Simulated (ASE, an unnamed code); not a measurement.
One thermal frame of CoSi2, cell Co32Si64, brought to this temperature after a much hotter stage [in the CHGNet run: it was liquid; mean temperature 1756 K (target 1730 K); density 4.46 g/cm³, volume +11 % from the start crystal's; mean pressure 0.6 GPa against a target of 0], 1730 K, computed in the unnamed code (plane waves, PAW) at several levels on the same positions and k-sampling (one point, (1/4, 1/4, 1/4)); no spin polarisation or spin-orbit coupling.

The frame comes from MD with CHGNet (ASE). The base level is PBE (cutoff 420 eV), whose static pressure on this k-sampling is 3.2 GPa. On the run's last frame a denser k-mesh moved the forces by 0.038 eV/Å rms, the static pressure by -0.01 GPa and the free energy by 0 meV/atom, which is about how far such values are converged. That check is the base level's. Differences between levels on one k-sampling err less than the absolute values. Cutoffs of the other levels: 500 eV for r2SCAN, the files' default (420 eV for most) otherwise. Volume per atom 14.27 Å³.

```csv
level,static pressure less the base's (GPa),rms force change from the base (eV/Å),cost
PBE,0,0,(base)
r2SCAN,[?],[?],about 5 core-minutes (a rough figure)
```

### Question
Some entries are withheld; supply them.

### Answer

- r2SCAN, static pressure less the base's (GPa): -3.4
- r2SCAN, rms force change from the base (eV/Å): 0.11

The unnamed code is a program for electronic structure.
